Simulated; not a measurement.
# Several settings converged on the (100) slab of GeO2 (cut from a parent of space group no. 136; 12 atoms in the cell)

```xyz
12
Lattice="4.4220 0.0000 0.0000 0.0000 2.8743 0.0000 0.0000 0.0000 22.3488" Properties=species:S:1:pos:R:3 pbc="T T T"
Ge     0.0000     0.0000    10.0689
Ge     2.2110     1.4371     7.8579
O      1.3531     0.0000     7.0000
O      0.8579     1.4371     9.2110
O      3.5641     1.4371    10.9268
O      3.0689     0.0000     8.7158
Ge     0.0000     0.0000    14.4909
Ge     2.2110     1.4371    12.2799
O      1.3531     0.0000    11.4220
O      0.8579     1.4371    13.6330
O      3.5641     1.4371    15.3488
O      3.0689     0.0000    13.1378
```

Base method: PBE (plane waves, PAW).

Base settings: basis.ecutwfc = 420 eV; kpoints.mp_grid.grid = 3 6 1; hamiltonian.xc = pbe; hamiltonian.pseudopotentials = {kind: paw} (the program's default PAW files); scf.occupations.method = fermi_dirac; scf.occupations.width = 0.05 eV.

The count of work is k-points × plane waves × bands × iterations; it is no time. Core times come from one kind of shared machine, to one figure; runs under 30 s give none.

**The vacuum**

The mesh stays at the base's, so the ladder's end is converged at best in this setting alone.

Only quantities that move along the ladder and can be compared are tabulated.

| vacuum between outermost atoms (Å) | free energy less the last step's (meV/atom) | largest difference of a force vector from the last step's (eV/Å) | gap on the mesh (eV) | count of work / last |
|---|---|---|---|---|
| 3.0 | -5.28 | 0.073 | 1.788 | 0.30 |
| 4.0 | -1.28 | 0.015 | 1.842 | 0.32 |
| 5.0 | -0.29 | 0.004 | 1.866 | 0.35 |
| 6.0 | -0.10 | 0.001 | 1.876 | 0.37 |
| 7.0 | 0.00 | 0.000 | 1.880 | 0.35 |
| 8.0 | -0.05 | 0.001 | 1.881 | 0.43 |
| 10.0 | 0.02 | 0.000 | 1.881 | 0.48 |
| 12.0 | -0.01 | 0.000 | 1.881 | 0.53 |
| 14.0 | -0.01 | 0.001 | 1.882 | 0.59 |
| 17.0 | 0.01 | 0.001 | 1.882 | 0.66 |
| 20.0 | 0.01 | 0.000 | 1.881 | 0.74 |
| 25.0 | -0.01 | 0.001 | 1.882 | 0.87 |
| 30.0 | 0.00 | 0.000 | 1.881 | 1.0 |

Smallest vacuum between outermost atoms (Å) that holds the free energy within 0.5 meV/atom of the last step, with all finer ones: 5.0, at 0.35 of the last step's count of work; the step before is off by 1.3 meV/atom.

Smallest vacuum between outermost atoms (Å) that holds the gap on the mesh within 0.02 eV of the last step, with all finer ones: 5.0, at 0.35 of the last step's count of work; the step before is off by 0.040 eV.

Smallest vacuum between outermost atoms (Å) that holds the forces within 0.005 eV/Å of the last step, with all finer ones: 5.0, at 0.35 of the last step's count of work; the step before is off by 0.015 eV/Å.

**The k-point mesh**

Only quantities that move along the ladder and can be compared are tabulated.

| kpoints.mp_grid.grid | free energy less the last step's (meV/atom) | largest difference of a force vector from the last step's (eV/Å) | gap on the mesh (eV) | count of work / last | core time / last (rough) |
|---|---|---|---|---|---|
| 2 2 1 | 153.23 | 0.340 | 1.842 | 0.045 | – |
| 2 3 1 | 21.40 | 0.044 | 1.868 | 0.045 | – |
| 3 4 1 | 4.08 | 0.012 | 1.880 | 0.068 | – |
| 3 5 1 | 1.05 | 0.005 | 1.881 | 0.068 | – |
| 3 6 1 | 0.45 | 0.005 | 1.882 | 0.091 | – |
| 4 5 1 | 0.86 | 0.004 | 1.882 | 0.10 | – |
| 4 6 1 | 0.21 | 0.001 | 1.883 | 0.14 | – |
| 5 7 1 | 0.05 | 0.001 | 1.883 | 0.14 | – |
| 6 8 1 | 0.02 | 0.000 | 1.883 | 0.23 | – |
| 7 10 1 | 0.00 | 0.000 | 1.883 | 0.27 | 0.4 |
| 8 11 1 | 0.00 | 0.000 | 1.883 | 0.34 | 0.4 |
| 9 13 1 | 0.00 | 0.000 | 1.883 | 0.40 | 0.5 |
| 10 16 1 | 0.01 | 0.000 | 1.883 | 0.61 | 0.8 |
| 12 18 1 | 0.01 | 0.000 | 1.883 | 0.80 | 0.8 |
| 14 21 1 | 0.00 | 0.000 | 1.883 | 1.0 | 1 |

Coarsest kpoints.mp_grid.grid that holds the free energy within 2 meV/atom of the last step, with all finer ones: 3 5 1, at 0.068 of the last step's count of work; the step before is off by 4.1 meV/atom.

Coarsest kpoints.mp_grid.grid that holds the forces within 0.01 eV/Å of the last step, with all finer ones: 3 5 1, at 0.068 of the last step's count of work; the step before is off by 0.012 eV/Å.

**The plane-wave cutoff**

The mesh stays at the base's, so the ladder's end is converged at best in this setting alone.

Only quantities that move along the ladder and can be compared are tabulated.

```csv
basis.ecutwfc,free energy less the last step's (meV/atom),largest difference of a force vector from the last step's (eV/Å),gap on the mesh (eV),count of work / last
210 eV,5589.01,1.225,1.396,0.14
250 eV,1628.08,0.839,1.790,0.18
295 eV,389.12,0.160,1.832,0.20
355 eV,54.70,0.018,1.870,0.27
420 eV,5.62,0.003,1.882,0.36
505 eV,1.40,0.004,1.882,0.47
630 eV,0.71,0.003,1.882,0.65
840 eV,0.00,0.000,1.883,1.0
```

Coarsest basis.ecutwfc that holds the free energy within 5 meV/atom of the last step, with all finer ones: 505 eV; the step before is off by 5.6 meV/atom.

Coarsest basis.ecutwfc that holds the forces within 0.01 eV/Å of the last step, with all finer ones: 420 eV, at 0.36 of the last step's count of work; the step before is off by 0.018 eV/Å.

Coarsest basis.ecutwfc that holds the gap on the mesh within 0.01 eV of the last step, with all finer ones: 420 eV, at 0.36 of the last step's count of work; the step before is off by 0.013 eV.

On the base run: the starting cell has typed, rounded lattice constants, without a prior relaxation at this level. The slab is cut from that crystal, and its faces are unrelaxed. Its lattice was rescaled by up to half a per cent. Spin polarisation is off, though cut faces can carry moments; a gap of a slab can lie between surface states. In the base run, forces exceed 1 eV/Å.

Left out of this page: 1 run of the series outside the window shown, repeating another row's setting, or not comparable.

Keys are those of the program.
